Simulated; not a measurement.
Base system: CaO in the rock salt structure (space group Fm-3m, No. 225; a = 4.7671 Å).

Calculations: DFT with PBEsol, PAW potentials and a 420 eV plane-wave cutoff, spin-orbit coupling left out.

Carriers are added at fixed cell with a uniform background; the Fermi–Dirac width is that of 300 K.

One change was made to it. Results:

```csv
quantity,base,after
gap between the host's bands,3.54 eV,3.63 eV
Fermi level relative to the doped band's edge (positive inside the band; to 0.05 eV),–,+0.15 eV
gap character,"indirect, Γ → X","indirect, Γ → X"
```

### Question
Name the change that was made.
A. holes 3.0×10^21 cm⁻³
B. holes 1.5×10^21 cm⁻³
C. electrons 5.0×10^20 cm⁻³
D. electrons 3.0×10^21 cm⁻³

### Answer
B, holes 1.5×10^21 cm⁻³. For comparison, the gap between the host's bands in the other runs: electrons 5.0×10^20 cm⁻³ gives 3.55 eV; holes 3.0×10^21 cm⁻³ gives 3.72 eV; electrons 3.0×10^21 cm⁻³ gives 3.55 eV.

Charged cell with a jellium background: band edges are those of the host's band count, energies are not comparable with the neutral cell, and many-body gap narrowing is missing. Whether these cells are dynamically stable was not tested.
